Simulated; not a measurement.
What W → Re does to WS2

Consider WS2 (space group R3m, No. 160; a = 3.172 Å, c = 18.725 Å (hexagonal axes); layered, stacked along the Cartesian z axis).

Now apply this change: Re takes the place of W on all its sites; the structure is relaxed again.

Calculations: Kohn–Sham DFT with the r2SCAN+rVV10 functional, run with PAW and 500 eV plane waves, no SOC, earlier PAW set. Settings: 17×17×17 k-points, 0.05 eV Fermi–Dirac smearing, for the changed cell.

The volume per atom falls by 0.05 Å³ (18.13 Å³ → 18.08 Å³) and the lattice parameter a goes up by 0.074 Å (3.172 Å → 3.246 Å). The c/a ratio decreases by 0.411, from 5.903 to 5.492 and the shortest interatomic distance shrinks by 0.017 Å to 2.390 Å. The band gap goes from 1.16 eV to zero and the magnetic state goes from not spin-polarised to ferromagnetic. The largest site moment goes from zero to 0.59 μB.

Final structure:

```
ReS2
1.0
    1.62321     0.93716     5.94336
   -1.62321     0.93716     5.94336
    0.00000    -1.87432     5.94336
Re S
1 2
Direct
  0.99936   0.99936   0.99936
  0.58278   0.58278   0.58278
  0.74916   0.74916   0.74916
```

Cost of the whole job for the changed cell (relaxation, final SCF and bands): roughly 20 core-minutes.

The magnetic state is the one reached from the starting moments; the real material's order can differ, and small cells can't hold many antiferromagnetic ones. With W present, leaving out spin-orbit coupling can change the band edges. No phonon test of stability was made. As relaxed here, ReS2 is a hypothetical phase, not in the database extracts checked.
